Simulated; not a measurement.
The parent structure is MgS in the rock salt structure (space group Fm-3m, No. 225; a = 5.1820 Å).

It is then changed as follows: O replaces 75.0 % of the S, ordered in a cell of 8 atoms (starting symmetry I4/mmm) and fully relaxed.

The other end (x = 1) is MgO in the rock salt structure (space group Fm-3m, No. 225): 9.36 Å³/atom, gap 4.62 eV, both with PBEsol, which underestimates the gap.

Levels (PAW): PBEsol (420 eV, spin-orbit coupling left out); r2SCAN (500 eV, no spin-orbit coupling); HSE06 (420 eV, without spin-orbit coupling).

One geometry, relaxed with PBEsol, under each level:

| level | band gap | pressure |
|---|---|---|
| PBEsol | 3.82 eV | 0.1 kbar |
| r2SCAN | 4.79 eV | -2.4 kbar |
| HSE06 | 5.43 eV | – |

Single points use the geometry relaxed with PBEsol. Their cutoffs differ, which shifts pressures a little. These are small ordered cells, not random alloys; other orderings at the same x differ. No phonon test of stability was made.
